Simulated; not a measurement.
Consider interstitial La in rhombohedral LaAlO3, charge state +3. Method: PBE, PAW (plane waves to 420 eV).

120-site cell at the relaxed PBE lattice, the Γ point alone, smearing 0.01 eV, spin-restricted, no finite-size correction. No zero-point or tunnelling terms. Spin-orbit coupling is left out. The charge state is imposed; whether it is stable for some Fermi level was not computed. Sites that were not tried may lie lower.

Barriers: single points on a 2×2×2 k-point mesh shifted by half a step along c at the bands' geometries (they differ from the bands' own by up to 0.08 eV, and are uncertain by about as much).

The step: a concerted move, in which La travels most (a rearrangement that moves the defect's centre by under 1 Å); the atom moves 1.82 Å along (0.34, 0.33, 0.00) of the unit cell; the moving atom starts with neighbours La at 2.58; O at 2.20, O at 2.21, O at 2.23, O at 2.26, O at 2.58, O at 2.69, O at 2.74 Å and ends with La at 2.58; O at 2.20, O at 2.21, O at 2.23, O at 2.26, O at 2.58, O at 2.69, O at 2.74 Å.

Task: What migration barrier of this step does PBE, PAW give?

Result: 1.50 eV, the same both ways. At the saddle the moving atom has neighbours La at 2.60; O at 2.07, O at 2.24, O at 2.38, O at 2.43, O at 2.55, O at 2.58 Å. The check of the saddle point's order was inconclusive, and it lies on a symmetry element of the cell, where a band can be held.
